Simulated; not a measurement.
# ZnSiP2: response to strain

The parent structure is ZnSiP₂ in the chalcopyrite structure (space group I-42d, No. 122; a = 5.378 Å, c = 10.466 Å). Axes: x, y, z lie along a, b, c of the conventional cell.

Strains are applied to the cell and any free atomic positions relax; under biaxial strain the out-of-plane vector relaxes too; under stress the whole cell relaxes.

The values are results of Kohn–Sham DFT with the r2SCAN functional, run with PAW and 500 eV plane waves, spin-orbit coupling left out, not measurements.

| case | band gap | gap character | volume per atom |
|---|---|---|---|
| base | 1.55 eV | direct at Γ | 18.92 Å³ |
| biaxial strain −3.56 %, plane normal [001], relaxed out of plane | 1.42 eV | indirect, Γ → M–S (33 % along) | 18.15 Å³ |
| isotropic strain +3.93 % | 1.81 eV | direct at Γ | 21.23 Å³ |
| uniaxial strain ε_xx = +5.37 % | … | direct at Γ | 19.93 Å³ |
| uniaxial strain ε_zz = −2.25 % | 1.33 eV | direct at Γ | 18.49 Å³ |
| uniaxial strain ε_zz = −0.49 % | 1.51 eV | direct at Γ | 18.82 Å³ |
| tensor shear ε_xy = +1.74 % | 1.44 eV | direct at Γ | 18.91 Å³ |
| uniaxial stress, 8 GPa compression along z | 0.60 eV | indirect, Γ → k = (0.111, 0.111, -0.111) in the run's primitive reciprocal basis | 18.34 Å³ |

Q: What belongs in the blanks?

A: 
- uniaxial strain ε_xx = +5.37 %, band gap: 1.50 eV

Stability under load was not tested beyond the relaxation. k-point labels follow each cell's own Brillouin zone.
